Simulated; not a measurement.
**A computed series for CrCuO2: element substitutions**

The reference is CrCuO₂ (space group R-3m, No. 166; a = 2.964 Å, c = 16.920 Å (hexagonal axes); ferromagnetic).

Each row replaces one element on all its sites; cell and atoms are relaxed.

Calculations: unnamed code, PBEsol, PAW, cutoff 420 eV, spin-orbit coupling left out.

| change | c/a ratio | band gap | density |
|---|---|---|---|
| base | 5.709 | 0.92 eV | 5.71 g/cm³ |
| O → Te | 5.838 | zero | 5.91 g/cm³ |
| O → Se | 5.847 | 0.25 eV | 5.49 g/cm³ |
| Cr → Tl | 5.010 | zero | 8.15 g/cm³ |
| Cu → Co | 5.932 | zero | 5.74 g/cm³ |

Spin-orbit coupling, missing from the scalar runs, can matter with Tl. Whether these cells are dynamically stable was not tested. As relaxed here, CrCuTe2 and CrCuSe2 are hypothetical phases, not in the database extracts checked. TlCuO2 and CrCoO2 are computed here in the delafossite form without any claim that they have been made in it. For Cu → Co, the Co and Cr moments were started parallel and ended antiparallel; another magnetic solution may exist. No Hubbard U is applied and the magnetic state is the run's own (CrCuO2 ferromagnetic; TlCuO2 not spin-polarised; CrCoO2 ferrimagnetic); other magnetic orders, which need larger cells, were not tried and can change the gap. Where the two band edges lie in opposite spin channels, the gap is a spin-flip gap. Spin-polarised in the final run: CrCuTe2, base, CrCuSe2 and CrCoO2; the other runs are not. A zero or small gap of CrCuSe2 and TlCuO2 can be the functional's error rather than a property of the material.
